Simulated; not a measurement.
Base system: ZnSe in the zinc blende structure (space group F-43m, No. 216; a = 5.733 Å). Axes: x, y, z lie along the cube axes.

Method: PBE (PAW; 420 eV plane waves; no spin-orbit coupling).

One thing is altered: the cell is stretched by 3.00 % along z with no lateral relaxation, atoms relaxed at fixed cell.

Predict the stress tensor and what it implies for the stiffness.

Stress of the strained cell less that of the base (GPa, compression positive):
```
  -1.22    0.00    0.00
   0.00   -1.22    0.00
   0.00    0.00   -2.30
```

Then −Δσ_ii/ε with ε = 0.0300 gives secant stiffness values (nonlinear terms included at this strain): C33 ≈ 77 GPa, C13 ≈ 41 GPa and C23 ≈ 41 GPa.

As a check, the harmonic strain energy −½ V₀ Δσ:ε is 5.1 meV/atom; the computed energy rise is 5.2 meV/atom.

No phonon test of stability was made.
